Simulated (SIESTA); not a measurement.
## Short convergence ladders for the (001) slab of LaBPd3 (cut from a parent of space group no. 221; 10 atoms in the cell)

```yaml
crystal:
  lattice:
    - [4.39533, 0.00000, 0.00000]
    - [0.00000, 4.39533, 0.00000]
    - [0.00000, 0.00000, 20.59300]
  atoms:
    - { symbol: La, position: [0.00000, 0.00000, 0.44664] }
    - { symbol: B, position: [0.50000, 0.50000, 0.33992] }
    - { symbol: Pd, position: [0.00000, 0.50000, 0.33992] }
    - { symbol: Pd, position: [0.50000, 0.00000, 0.33992] }
    - { symbol: Pd, position: [0.50000, 0.50000, 0.44664] }
    - { symbol: La, position: [0.00000, 0.00000, 0.66008] }
    - { symbol: B, position: [0.50000, 0.50000, 0.55336] }
    - { symbol: Pd, position: [0.00000, 0.50000, 0.55336] }
    - { symbol: Pd, position: [0.50000, 0.00000, 0.55336] }
    - { symbol: Pd, position: [0.50000, 0.50000, 0.66008] }
```

Base method: GGA PBEsol, numerical atomic orbitals DZP, PseudoDojo PBEsol standard norm-conserving potentials (rewritten from UPF to PSML) in SIESTA 5.4.2.

Base settings: XC.functional = GGA; XC.authors = PBEsol; potentials = PseudoDojo PBEsol standard; PAO.BasisSize = DZP; PAO.EnergyShift = 0.01 Ry; MeshCutoff = 400 Ry; kgrid.MonkhorstPack = 4 4 1; OccupationFunction = FD; ElectronicTemperature = 100 meV; MaxSCFIterations = 150.

Core times come from one kind of shared machine, to one figure; runs under 30 s give none.

**The vacuum with a dipole correction**

In this ladder: Slab.DipoleCorrection = vacuum.

The mesh stays at the base's, so the ladder's end is converged at best in this setting alone.

Only quantities that move along the ladder and can be compared are tabulated; forces are left out, as grid noise moves with the cell.

| vacuum between outermost atoms (Å) | free energy less the last step's (meV/atom) | core time / last (rough) |
|---|---|---|
| 6.0 | -8.27 | 1.0 |
| 8.0 | -4.66 | 1 |
| 10.0 | 0.00 | 1 |
| 14.0 | 0.01 | 1 |
| 20.0 | 0.00 | 1 |

Smallest vacuum between outermost atoms (Å) that holds the free energy within 1 meV/atom of the last step, with all finer ones: 10.0; the step before is off by 4.7 meV/atom.

**The cutoff of the real-space grid**

The k-point mesh stays at the base's, so the ladder's end is converged at best in this setting alone.

Only quantities that move along the ladder and can be compared are tabulated.

| MeshCutoff | free energy less the last step's (meV/atom) | largest difference of a force vector from the last step's (eV/Å) | core time / last (rough) |
|---|---|---|---|
| 200 Ry (211 Ry used) | -1.78 | 0.012 | 0.2 |
| 240 Ry (240 Ry used) | -0.98 | 0.009 | 0.3 |
| 280 Ry (304 Ry used) | -0.69 | 0.008 | 0.3 |
| 340 Ry (358 Ry used) | -0.53 | 0.006 | 0.3 |
| 400 Ry (407 Ry used) | -0.35 | 0.008 | 0.5 |
| 480 Ry (515 Ry used) | -0.15 | 0.009 | 0.6 |
| 800 Ry (845 Ry used) | 0.00 | 0.000 | 1 |

Coarsest MeshCutoff that holds the forces within 0.01 eV/Å: not settled: the last two steps still differ by 0.009 eV/Å, over half the tolerance, so the ladder does not show it.

On the base run: the starting cell comes from a database of computed structures (which also holds hypothetical and non-ambient phases and stackings), without a prior relaxation at this level. The slab is cut from that crystal, and its faces are unrelaxed. Its lattice was rescaled by up to half a per cent. Spin polarisation is off. Values carry the incompleteness of an atom-centred basis. In the base run, forces exceed 1 eV/Å. Without a gap this mesh is coarse (it stands for a supercell whose shortest in-plane vector is 18 Å).
